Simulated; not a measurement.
The reference is ZrO2 in the fluorite structure (space group Fm-3m, No. 225; a = 5.116 Å).

(Cell as relaxed with PBE.)

Levels (PAW): PBE (420 eV, no spin-orbit coupling); PBEsol (420 eV, scalar-relativistic without spin-orbit coupling).

Each level relaxes its own structure.

| base | PBE | PBEsol |
|---|---|---|
| volume per atom | 11.16 Å³ | 10.82 Å³ |
| lattice parameter a | 5.116 Å | 5.064 Å |
| band gap | 3.32 eV | 3.33 eV |

The change: a fraction x = 0.25 of the Zr sites is given to Hf, ordered in a cell of 12 atoms (starting symmetry I4/mmm) and fully relaxed.

| quantity | PBE | PBEsol |
|---|---|---|
| gap character (in this cell's own zone, which can be folded) | indirect, M → Γ | [?] |
| volume per atom | 11.13 Å³ | [?] |
| band gap | 3.35 eV | [?] |

**Question.** Given the PBE results, estimate those of PBEsol.

**Answer.** 
- gap character (in this cell's own zone, which can be folded), PBEsol: indirect, M → Γ
- volume per atom, PBEsol: 10.79 Å³
- band gap, PBEsol: 3.35 eV

PBE's volume per atom lies 0.34 Å³ above PBEsol's (3.1 %); the two agree on the gap character and band gap. Neither level is exact; PBEsol is the comparison here, not a measurement.

These are small ordered cells, not random alloys; other orderings at the same x differ. Spin-orbit coupling, missing from the scalar runs, can matter with Hf. No phonon test of stability was made. This is not the structure that ZrO2 has at room temperature and ambient pressure. This is not the structure that HfO2 has at room temperature and ambient pressure. k-point labels follow each cell's own Brillouin zone.
